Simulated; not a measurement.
Results of r²SCAN+rVV10 (PAW) for CsSnBr3 (Pm-3m, No. 221, 5 atoms in the cell; start mp-27214).

Numerical settings: plane-wave cutoff 560 eV, 6×6×6 k mesh, Fermi–Dirac smearing 0.01 eV, scalar-relativistic PAW data made under PBE.

Cell (relaxed at this level):

Space group Pm-3m (No. 221); a = b = c = 5.775 Å, α = β = γ = 90.00°

| atom | site | symmetry | x | y | z |
|---|---|---|---|---|---|
| Cs | 1a | m-3m | 0.0000 | 0.0000 | 0.0000 |
| Sn | 1b | m-3m | 0.5000 | 0.5000 | 0.5000 |
| Br | 3c | 4/mm.m | 0.0000 | 0.5000 | 0.5000 |

### Question
What does this level give for the band gap and direct gap at Γ?

### Answer

- band gap: 0.46 eV (on the SCF k mesh)
- direct gap at Γ: 5.72 eV

Note: the relaxation could not lower the start's symmetry, so the cell can be a saddle point above a distorted one.

Spin–orbit coupling is not included.

Computed values are for the static lattice.

A start named mp-… is a Materials Project structure, which need not be a measured phase.
